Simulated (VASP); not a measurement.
CaF2: shear stress against shear

CaF2 (fluorite, Fm-3m, 12.673 Å³/atom and stress up to 0.19 GPa in the relaxed cell, cube axes along x, y and z) under an engineering shear γ in the xy plane. LDA in VASP (plane waves, PAW), 600 eV, 10×10×10 Γ-centred mesh, Gaussian smearing 0.05 eV; ions are relaxed, or left where forces stay under 0.02 eV/Å, within the symmetry of each cell. Against the start cell, which lies near the measured one, the relaxed cell differs by -6.6 % in volume; the values below rest on it. Stress is positive for a compressed cell.

Here s stands for strain and y for shear stress.

```
strain (%)  shear stress (GPa)
----------  ------------------
0.00                      0.00
0.50                     -0.19
1.00                     -0.39
1.50                     -0.58
3.00                         ?
```

Using a straight line, estimate the missing y at s = 3.00 from the other rows, showing the fit.

Means: s 0.75000, y -0.290. About the means, the sum of products is -0.48500 and the sum of squares of s is 1.2500; the slope is their ratio. Least squares gives y = 0.001 - 0.3880·s. Residuals (row less fit): -0.001, 0.003, -0.003, 0.001; standard error 0.003 (degrees of freedom: 2). The slope gives the elastic constant C44 = 38.8 ± 0.3 GPa (± standard error of the fit, which holds the terms cut off). At the withheld row, y = 0.001 - 0.3880 × 3.0 = -1.163 GPa. The calculation gives -1.17 GPa, 0.007 GPa below the prediction (0.6 % of the range of y in the table). The row lies outside the fitted rows, so this is an extrapolation. The scatter of the fitted rows lies at the last printed digit.

Rows are the converged runs of the series near zero and its far end, less any whose ions stayed unrelaxed beside relaxed ones; series whose fitted rows scatter by over a few per cent of the range, as at a crossing or softening among them, aren't shown in this form. Most that stay on the fit to the last digits aren't either.
